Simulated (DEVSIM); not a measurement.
Structure: In0.49Ga0.51P p-i-n diode, at 300 K.

```tsv
layer (left to right)	material	thickness (μm)	Nd (cm⁻³)	Na (cm⁻³)	τn (s)	τp (s)
1	In0.49Ga0.51P	0.660	-	1.1e17	4.8e-10	4.8e-10
2	In0.49Ga0.51P	1.20	2.4e12	-	4.8e-10	4.8e-10
3	In0.49Ga0.51P	0.210	4.2e15	-	4.8e-10	4.8e-10
```

Left contact: ohmic. Right contact: ohmic. Voltage is applied to the left contact. Recombination: SRH at mid-gap, Auger. Mobility is μmin + (μ − μmin)/(1 + (N/Nref)^α).

Constants are typed, rounded textbook-type inputs, not results; the design itself was drawn at random and stands for no fabricated device. Values at 300 K.

| parameter | In0.49Ga0.51P |
|---|---|
| gap (eV) | 1.89 |
| affinity (eV) | 4 |
| permittivity | 11.8 |
| Nc (cm⁻³) | 9e17 |
| Nv (cm⁻³) | 1.3e19 |
| μn (cm²/Vs) | 1500 |
| μp (cm²/Vs) | 80 |
| μn,min | 400 |
| μp,min | 15 |
| Nref,n | 2e16 |
| Nref,p | 1.5e17 |
| αn | 0.7 |
| αp | 0.8 |
| Cn (cm⁶/s) | 3e-30 |
| Cp (cm⁶/s) | 3e-30 |

Simulated with DEVSIM: 1D drift-diffusion, Boltzmann statistics, complete ionisation; no tunnelling, impact ionisation, image-force lowering or self-heating.

Question: Tabulate band edges, carrier densities and field at 1.3 V on the left contact.

Answer: Energies count from the Fermi level of the right contact; mesh points crowd at the junctions.

```csv
x (μm),Ec (eV),Ev (eV),n (cm⁻³),p (cm⁻³),field (V/cm)
0.000,0.467,-1.423,< 1e2,1.1e17,≈ 0
0.02340,0.467,-1.423,4.1e8,1.1e17,≈ 0
0.07149,0.467,-1.423,1.2e9,1.1e17,≈ 0
0.1593,0.467,-1.423,2.8e9,1.1e17,≈ 0
0.3913,0.467,-1.423,7.0e9,1.1e17,≈ 0
0.5367,0.467,-1.423,9.9e9,1.1e17,≈ 0
0.6075,0.466,-1.424,1.2e10,1.1e17,-360
0.6530,0.451,-1.439,2.3e10,5.9e16,-12000
0.6735,0.421,-1.469,7.3e10,1.9e16,-12000
0.7099,0.389,-1.501,2.5e11,5.4e15,-6600
0.7866,0.353,-1.537,1.0e12,1.4e15,-3400
1.008,0.304,-1.586,6.8e12,1.9e14,-1600
1.329,0.260,-1.630,3.8e13,2.7e13,-1300
1.599,0.223,-1.667,1.6e14,4.6e12,-1600
1.773,0.190,-1.700,5.7e14,1.0e12,-2400
1.828,0.176,-1.714,1.0e15,5.5e11,-3000
1.856,0.167,-1.723,1.4e15,3.6e11,-3500
1.876,0.160,-1.730,1.8e15,2.6e11,-3000
1.925,0.149,-1.741,2.8e15,1.4e11,-1600
1.988,0.142,-1.748,3.6e15,6.3e10,-670
2.037,0.140,-1.750,4.0e15,2.4e10,-400
2.070,0.139,-1.751,4.2e15,< 1e2,-350
```
